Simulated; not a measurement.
The parent structure is NbAs (space group I4_1md, No. 109; a = 3.474 Å, c = 11.749 Å).

(Cell as relaxed with PBE.)

Levels (PAW): PBE (420 eV, scalar-relativistic without spin-orbit coupling); PBEsol (420 eV, no spin-orbit coupling).

Each level relaxes its own structure.

```csv
quantity,PBE,PBEsol
volume per atom,17.72 Å³,17.14 Å³
lattice parameter a,347.4 pm,343.9 pm
lattice parameter c,1174.9 pm,1159.3 pm
band gap,zero,zero
```

PBE's volume per atom lies 0.58 Å³ above PBEsol's (3.4 %); PBE's lattice parameter a lies 3.42 pm above PBEsol's (1.0 %); PBE's lattice parameter c lies 15.6 pm above PBEsol's (1.3 %); the two agree on the band gap. Neither level is exact; PBEsol is the comparison here, not a measurement.

Stability against distortions was not tested. The final runs are not spin-polarised. The zero gap is a property of the material: NbAs is a Weyl semimetal, though its Weyl points appear only with spin-orbit coupling, which is left out here.
